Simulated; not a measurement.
Given:

Host crystal: corundum, with a band gap (PBE, scalar-relativistic without spin-orbit coupling).

End structure of NH3 on the 1x1 (0001) surface of corundum (cut with top plane Al), one in a 1x1 cell, started at the site 'top Al':

```
CELL_PARAMETERS angstrom
      4.80875     0.00000     0.00000
     -2.40438     4.16450     0.00000
      0.00000     0.00000    27.50000
ATOMIC_POSITIONS crystal
  Al 0.66667 0.33333 0.37743
  O  0.65631 0.68187 0.38078
  O  0.31813 0.97443 0.38078
  O  0.02557 0.34369 0.38078
  Al 0.00000 0.00000 0.41229
  Al 0.33333 0.66667 0.42276
  O  0.31288 0.31024 0.45957
  O  0.99736 0.68712 0.45957
  O  0.68976 0.00264 0.45957
  Al 0.66667 0.33333 0.49219
  Al 0.00000 0.00000 0.50787
  O  0.97701 0.33209 0.54030
  O  0.66791 0.64491 0.54030
  O  0.35509 0.02299 0.54030
  Al 0.33333 0.66667 0.57669
  Al 0.66667 0.33333 0.58678
  O  0.64039 0.99075 0.61948
  O  0.35036 0.35961 0.61948
  O  0.00925 0.64964 0.61948
  Al 0.00000 0.00000 0.62854
  N  0.00000 0.00000 0.70336
  H  0.19667 0.99115 0.71509
  H  0.00885 0.20553 0.71509
  H  0.79447 0.80333 0.71509
```

Set-up: 24 atoms, 6.7 Å thick at the start under the adsorbate (thin: gaps and levels are the slab's own); mesh 6x6x1; 0.01 eV smearing; dipole correction on; 9 atoms held, the rest relaxed; symmetry of the start imposed; no spin, no spin-orbit, no U, no dispersion correction. At the end it is bonded to Al. In PBE this state lies 0.08 eV over the lowest of the starts that converged ('bridge O-O (span 2.6 Å)').

A negative adsorption energy means that the adsorbate is more stable on the surface than in its reference.

Question: What is the computed highest filled level below the top vacuum level (PBE)?

Answer: 2.14 eV

Question: Predict the change of the step from the bottom to the top vacuum level, against the clean slab from PBE.

Answer: -4.43 eV

Question: What gap of the slab on its k-mesh does PBE give?

Answer: 1.02 eV

Question: What is the computed adsorption energy against NH3(g) (PBE)?

Answer: -0.92 eV
